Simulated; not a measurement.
LiAlO2 (R-3m, No. 166, 4 atoms in the cell; start mp-8001; a measured phase of this formula has another space group)

Computed with r²SCAN (PAW).

Numerical settings: plane-wave cutoff 560 eV, 14×14×14 k mesh, Fermi–Dirac smearing 0.01 eV, scalar-relativistic PAW data made under PBE.

Cell (relaxed at this level):

```
CELL_PARAMETERS angstrom
      1.39788     0.80706     4.71892
     -1.39788     0.80706     4.71892
      0.00000    -1.61413     4.71892
ATOMIC_POSITIONS crystal
  Li 0.00000 0.00000 0.00000
  Al 0.50000 0.50000 0.50000
  O  0.23846 0.23846 0.23846
  O  0.76154 0.76154 0.76154
```

| Property | Result |
|---|---|
| band gap | 7.48 eV (indirect) |
| smallest direct gap on the k points sampled | 7.61 eV |

The result took roughly 40 core-seconds.

A start named mp-… is a Materials Project structure, which need not be a measured phase.

The program is an electronic-structure code.
